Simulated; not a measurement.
Results of LDA (PAW) for CsCl-type AlPd (structure not from a measured cell).

Numerical settings: plane-wave cutoff 520 eV, 18×18×18 k mesh, Fermi–Dirac smearing 0.05 eV, scalar-relativistic PAW data made under PBE.

Computed at the level's own relaxed cell.

Q: Give the computed lattice constant a and bulk modulus.

A: 
lattice constant a: 3.016 Å
bulk modulus: 183 GPa

The run finds no gap.

Note: the relaxation could not lower the start's symmetry, so the cell can be a saddle point above a distorted one; the bulk modulus is −V dP/dV from two relaxed cells at ±2 % in volume.

Computing time: very roughly 28 core-seconds.

The program is an electronic-structure code.
